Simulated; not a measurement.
Take Zr3N4 (space group I-43d, No. 220; a = 6.703 Å) as the base. Axes: x, y, z lie along the cube axes.

Calculations: plane-wave PAW DFT at the PBEsol level (unnamed code 420 eV), no spin-orbit coupling.

A first run, uniaxial strain ε_xx = +0.78 %, gives secant values C11 ≈ 420 GPa and C12 ≈ 140 GPa from its stress. A second run applies biaxial strain +2.61 %, plane normal [001], relaxed out of plane.

Question: What does linear elasticity predict for −ε⊥/ε∥ in the second run, and what does the run give?

Answer: Linear elasticity: 2 C12/C11 ≈ 0.67 with the rounded constants above. The run gives 0.64. Rounding of the constants alone can shift the prediction by a few hundredths, so this small difference is no measure of the nonlinear terms.

No phonon test of stability was made.
